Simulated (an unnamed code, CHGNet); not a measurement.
**Volume per atom of corundum Ga2O3 (metastable phase) at several levels of theory**

No measured value is used here.

```
level (code)            value (Å³/atom)
----------------------  ---------------
CHGNet-r²SCAN                      9.71
LDA (unnamed code)                       9.41
PBE (unnamed code)                      10.06
PBEsol-D3(BJ) (unnamed code)       (withheld)
r²SCAN (unnamed code)                    9.64
```

Task: Complete the blanks.

Result: 
- PBEsol-D3(BJ) (unnamed code), value (Å³/atom): 9.57

Cutoffs differ between the levels. The unnamed code's density-functional and Hartree–Fock values are scalar-relativistic unless marked +SOC, with PAW data made under PBE.

Machine-learned potentials (CHGNet-r²SCAN) are trained on DFT data: a solid inside that data is no test of them.
